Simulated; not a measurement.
# HfSi2: Si → Hg

The parent structure is HfSi2 (space group Cmcm, No. 63; a = 3.650 Å, b = 14.351 Å, c = 3.635 Å).

Perturbation: every Si is replaced by Hg, then cell and atoms are relaxed.

Level of theory: plane-wave PAW DFT at the PBEsol level (unnamed code 420 eV), without spin-orbit coupling, earlier PAW set. k-mesh 12×12×11 (Γ-centred); smearing 0.05 eV (Fermi–Dirac), for the changed cell.

```tsv
quantity	base	changed	shift
volume per atom	15.87 Å³	20.37 Å³	+4.50 Å³
space group	Cmcm (No. 63)	Cmcm (No. 63)	–
shortest interatomic distance	2.412 Å	3.004 Å	+0.592 Å
band gap	zero	zero	–
```

Final structure:

```xyz
6
Lattice="2.1468 -6.5090 0.0000 2.1468 6.5090 0.0000 0.0000 0.0000 4.3724" Properties=species:S:1:pos:R:3 pbc="T T T"
Hg     2.1468    -5.4597     3.2793
Hg     2.1468     5.4597     1.0931
Hg     2.1468     3.2858     3.2793
Hg     2.1468    -3.2858     1.0931
Hf     2.1468    -1.1216     3.2793
Hf     2.1468     1.1216     1.0931
```

No phonon test of stability was made. As relaxed here, HfHg2 is a hypothetical phase, not in the database extracts checked. The final runs are not spin-polarised. HfHg2 changed shape or symmetry markedly on relaxing and may have left the parent's structure type.
